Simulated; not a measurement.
3 layers of MoSe2, started at antiparallel, no shift (MoSe2 trigonal-prismatic (1H); facing atoms over hollows or bridges)

Levels used, each named beside its values: PBE+D3(BJ) (plane waves to 420 eV, PAW); PBE+D3(BJ) with spin-orbit coupling (plane waves to 420 eV, PAW). Geometries and values that name no level are of the first. Values not marked SOC have no spin–orbit coupling; the runs are not spin-polarised; PBE gaps are too small against experiment. Its k-point mesh 12×12×1, Fermi–Dirac width 0.01 eV. A dipole correction is on.

The gap between facing atomic planes is 3.03, 3.03 Å, the step of the vacuum level across the stack (top less bottom) is 0.00 eV and the PBE gap over the mesh and listed points off it is 0.96 eV, indirect (lowest direct gap 1.48 eV). The valence and conduction edges under the vacuum level of the lower face is 4.96 and 4.00 eV and the PBE+SOC gap at the same geometry comes out as 0.95 eV.

```
CELL_PARAMETERS angstrom
      3.28228     0.00000     0.00000
     -1.64114     2.84254     0.00000
      0.00000     0.00000    34.22000
ATOMIC_POSITIONS crystal
  Se 0.66667 0.33333 0.26459
  Mo 0.33333 0.66667 0.31351
  Se 0.66667 0.33333 0.36242
  Se 0.33333 0.66667 0.45111
  Mo 0.66667 0.33333 0.50000
  Se 0.33333 0.66667 0.54889
  Se 0.66667 0.33333 0.63758
  Mo 0.33333 0.66667 0.68649
  Se 0.66667 0.33333 0.73541
```
